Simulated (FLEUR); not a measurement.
FLEUR run on NaBr (Fm-3m, 2 atoms in the cell): self-consistent single point.

Computed with FLEUR with PBE, all-electron FLAPW (FLEUR), scalar-relativistic valence.

The change in words: lattice scaled by 0.98. Reference geometry:
```
CELL_PARAMETERS angstrom
      0.00000     2.96450     2.96450
      2.96450     0.00000     2.96450
      2.96450     2.96450     0.00000
ATOMIC_POSITIONS crystal
  Na 0.00000 0.00000 0.00000
  Br 0.50000 0.50000 0.50000
```

Reference input (self-consistent single point, DFT, PBE, all-electron FLAPW (FLEUR), scalar-relativistic valence): Kmax = 3.9 1/bohr; GmaxXC = 15.6 1/bohr; xcFunctional = pbe; jspins = 1; l_soc = F; mode = hist; fermiSmearingEnergy = 0.00036749 Htr; mesh (inpgen div1-3) = 5 5 5; inpgen gamma flag = false; Gmax = 15.6 1/bohr; numbands = 0; maxIterBroyd = 15. This run's input differs from it in these lines:

```diff
@@ -3,5 +3,5 @@
 &input film=f /
--0.0000000000 5.6020968759 5.6020968759
-5.6020968759 -0.0000000000 5.6020968759
-5.6020968759 5.6020968759 -0.0000000000
+0.0000000000 5.4900550140 5.4900550140
+5.4900550140 -0.0000000000 5.4900550140
+5.4900550140 5.4900550140 -0.0000000000
 1.0
@@ -43,5 +43,5 @@
          <bravaisMatrix>
-            <row-1>    0.0000000000000000     5.6020968759000001     5.6020968759000001</row-1>
-            <row-2>    5.6020968759000001     0.0000000000000000     5.6020968759000001</row-2>
-            <row-3>    5.6020968759000001     5.6020968759000001     0.0000000000000000</row-3>
+            <row-1>    0.0000000000000000     5.4900550140000002     5.4900550140000002</row-1>
+            <row-2>    5.4900550140000002     0.0000000000000000     5.4900550140000002</row-2>
+            <row-3>    5.4900550140000002     5.4900550140000002     0.0000000000000000</row-3>
          </bravaisMatrix>
```

The program printed (abridged):

```
 Iteration:     1   Distance:       3.15824766 me/bohr^3
 Iteration:     2   Distance:       2.88632049 me/bohr^3
 Iteration:     3   Distance:       1.47952585 me/bohr^3
 Iteration:     4   Distance:       0.55720386 me/bohr^3
 Iteration:     5   Distance:       0.57898547 me/bohr^3
   [... 6 lines left out ...]
 Iteration:    12   Distance:       0.00036502 me/bohr^3
 Iteration:    13   Distance:       0.00002228 me/bohr^3
 Iteration:    14   Distance:       0.00001315 me/bohr^3
 Iteration:    15   Distance:       0.00000219 me/bohr^3
 Run finished successfully
 Stop message:
   Structural relaxation: Done

[file out, last iteration]
             iter=     16
[...]
          total density-effective poten   -4.4335794015E+03
          total charge density-energy d   -1.0674382347E+02
 Updated energy parameters for spin:           1
[...]
 fermi energy and band-weighting factors:

[...]
FERMIE:
          first approx. to ef    (T=0)  :   0.034918 htr   (energy of the highest occ. eigenvalue)
          number of occ. states  (T=0)  :         80
          first approx. to seigv (T=0)  :  -8.965901 htr
          sum of weights of occ. states :   8.000000
          sum of semicore charge        :   0.000000 e
FERHIS:  Fermi-Energy by histogram:
          bandgap                     :   0.168470 htr
   [... lines left out ...]
          charge neutrality (T=0)     :   0.000000    (zero if the highest occ. eigenvalue is "entirely" occupied)
 Direct bandgap for spin            1 :   0.16847034965294841       Htr
 ---->    free energy=                     -2769.1980496721 htr
   [... lines left out ...]
      extrapolation for T->0
 ---->    total electron energy=           -2769.1980496721 htr
 ***** TOTAL FORCES ON ATOMS *****
 TOTAL FORCE FOR ATOM TYPE=  1  X=  0.000   Y=  0.000   Z=  0.000
                       FX_TOT= 0.000000 FY_TOT= 0.000000 FZ_TOT= 0.000000
 TOTAL FORCE FOR ATOM TYPE=  2  X=  5.490   Y=  5.490   Z=  5.490
                       FX_TOT= 0.000000 FY_TOT= 0.000000 FZ_TOT= 0.000000
 Structural relaxation: Done
```

The run converged in 15 iterations. FLEUR gives forces in its relaxation mode, with a further iteration, so its stop message speaks of a relaxation. Against the reference run the free energy rises by 19.7 meV/atom and the gap on the mesh goes from 4.368 to 4.584 eV.

The starting cell comes from a database of computed structures (which also holds hypothetical and non-ambient phases and stackings), without a prior relaxation at this level. Its lattice was rescaled by a random factor within 2.5 % of one. For this run, on top of that: lattice scaled by 0.98. Values depend on the basis (sphere radii, cutoffs, local orbitals), which need not be converged.
